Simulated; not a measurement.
## The (100) surface of silicon, 2 pairs of surface atoms bonded, Ge on all surface atoms, H on every dangling bond (bottom of the slab: built like the top, H on every dangling bond, free)

Method: PBE (plane waves to 420 eV, PAW).

Set-up: 48 atoms, 15.2 Å thick at the start with caps and adatoms; mesh 4x4x1; 0.025 eV smearing; dipole correction on; 8 atoms held, the rest relaxed; start symmetry kept, larger cells not searched; no spin, no spin-orbit, no U. In PBE it lies 0.08 eV a 1x1 cell over the lowest computed structure of the same composition (2 pairs of surface atoms bonded, Ge on all atoms bonded under the surface atoms, H on every dangling bond).

| Quantity | Result |
|---|---|
| gap of the slab on its k-mesh | 0.95 eV |
| highest filled level below the top vacuum level | 4.81 eV |
| energy released by relaxation | 1.94 eV |
| cost | around 10 core-minutes (rough) |
